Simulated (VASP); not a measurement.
Tl: energy against strain

Tl (hcp, P6_3/mmc, 31.353 Å³/atom and stress up to 0.09 GPa in the relaxed cell, c along z) under a strain ε along c (axis z), the other axes held. PBE in VASP (plane waves, PAW), 480 eV, 18×18×8 Γ-centred mesh, Methfessel-Paxton smearing 0.10 eV; ions are relaxed, or left where forces stay under 0.02 eV/Å, within the symmetry of each cell. Against the start cell, which lies near the measured one, the relaxed cell differs by 9.6 % in volume and 2.2 % in c; the values below rest on it.

Here s stands for strain and y for E less E0.

| strain (%) | E less E0 (meV/atom) |
|---|---|
| -1.50 | 0.65 |
| -1.00 | 0.20 |
| -0.50 | 0.00 |
| 0.00 | 0.00 |
| 0.50 | 0.14 |
| 1.00 | 0.42 |
| 1.50 | 0.89 |
| 3.00 | ? |

The 7 complete rows are fitted with a parabola, y against s. Least squares gives y = -0.018 + 0.0929·s + 0.3467·s². Residuals (row less fit): 0.027, -0.036, -0.022, 0.018, 0.025, -0.002, -0.011; standard error 0.030 (degrees of freedom: 4). Twice the quadratic coefficient over the volume, 2 × 0.3467 meV × 10⁴ × 0.1602 / 31.353 Å³, is the elastic constant C33 = about 35 GPa.

Predict the withheld y at s = 3.00 from the fit, and compare with the calculation.

y = -0.018 + 0.0929 × 3.0 + 0.3467 × 3.0² = 3.381 meV/atom. The calculation gives 3.57 meV/atom, 0.189 meV/atom above the prediction (5.3 % of the range of y in the table). The row lies outside the fitted rows, so this is an extrapolation. From the scatter of the fitted rows alone, a prediction at this place has a standard error of 0.115 meV/atom, so the miss is 1.6 times that.

A polynomial of degree 3 through the 12 other runs of the series gives 3.43 there. In a metal these values are sensitive to mesh and smearing; energies are taken to zero smearing, stresses follow the free energy. Spin-orbit coupling is left out, which can shift these values for the heavy elements here. Rows are the converged runs of the series near zero and its far end, less any whose ions stayed unrelaxed beside relaxed ones; series whose fitted rows scatter by over a few per cent of the range, as at a crossing or softening among them, aren't shown in this form. Most that stay on the fit to the last digits aren't either.
